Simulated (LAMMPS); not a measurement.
MD of Ge (diamond structure) at zero pressure, 4096 atoms, as a crystal; each row is its own run.

Computed with classical MD, pair style tersoff, file SiCGe.tersoff (SiCGe.tersoff-Si(D)-Ge); code LAMMPS.

```
T (K)  volume (Å³/atom)
-----  ----------------
200              22.742
540              22.941
730              23.057
910              23.163
1090             23.262
1270             23.348
1450             23.427
```

### Question
Fit a straight line, y = a + b x, to these rows (x is the first column, y the second) and predict the run at x = 300.

### Answer
Least squares gives a = 22.644 and b = 0.0005541. At x = 300 the fit predicts 22.811 Å³/atom. The run itself gave 22.7993 ± 0.0002 Å³/atom, so the fit is about 0.05 % high.
